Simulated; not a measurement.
Consider HgSe in the zinc blende structure (space group F-43m, No. 216; a = 6.063 Å).

Computed with Kohn–Sham DFT with the LDA functional, run with PAW and 420 eV plane waves, without spin-orbit coupling.

Before the change:

The pressure is 0.0 GPa. The band gap is zero.

Perturbation: an isotropic linear strain of +2.50 %, atoms relaxed at fixed cell.

### Question
Estimate the effect on the pressure, energy relative to the base and band gap.

### Answer
The pressure goes from zero to -3.6 GPa; the energy increases by 26 meV/atom; the band gap is still zero.

A case with no gap was solved on a k-mesh chosen for an insulator, which is coarse for it. Spin-orbit coupling, missing from the scalar runs, can matter with Hg. Whether these cells are dynamically stable was not tested. The final runs are not spin-polarised. HgSe is a semimetal with inverted bands: the Hg s-like level at Γ lies below the Se p-like levels, which are degenerate by symmetry and only partly filled. An isotropic strain keeps the cubic symmetry and so doesn't split them.
